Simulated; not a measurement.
## CrN under a change: isotropic strain −4.87 %

Take CrN (space group Pmmn, No. 59; a = 2.965 Å, b = 4.013 Å, c = 2.811 Å; antiferromagnetic (moments cancel)) as the base.

The change: the cell is scaled by 0.9513 in all directions, atoms relaxed at fixed cell.

All numbers come from PBEsol/PAW, no spin-orbit coupling. Settings: 15×11×8 k-points, 0.05 eV Fermi–Dirac smearing.

- Volume per atom = 7.20 Å³ (base 8.36 Å³)
- Space group = Pmmn (No. 59) (base Pmmn (No. 59))
- Shortest interatomic distance = 1.927 Å (base 2.019 Å)
- Energy relative to the base (free energy F) = +183 meV/atom
- Pressure (mean of the normal stresses, compression positive) = 57.2 GPa (base 0.0 GPa)
- Band gap = zero (base zero)
- Magnetic state = antiferromagnetic (moments cancel) (base antiferromagnetic (moments cancel))
- Largest site moment = 1.41 μB (base 1.87 μB)
- Largest internal atomic displacement = 0.040 Å

Final structure:

```yaml
crystal:
  lattice:
    - [2.82088, 0.00000, 0.00000]
    - [0.00000, 3.81804, 0.00000]
    - [0.00000, 0.00000, 5.34876]
  atoms:
    - { symbol: Cr, position: [0.50000, 0.50000, 0.84338] }
    - { symbol: Cr, position: [0.00000, 0.00000, 0.15662] }
    - { symbol: Cr, position: [0.50000, 0.50000, 0.34338] }
    - { symbol: Cr, position: [0.00000, 0.00000, 0.65662] }
    - { symbol: N, position: [0.00000, 0.50000, 0.09790] }
    - { symbol: N, position: [0.50000, 0.00000, 0.90210] }
    - { symbol: N, position: [0.50000, 0.00000, 0.40210] }
    - { symbol: N, position: [0.00000, 0.50000, 0.59790] }
```

Other magnetic orders, which the real material may have, were not ruled out. No phonon test of stability was made. Starting moments died away, wholly or in part, for the base; another magnetic solution may exist.
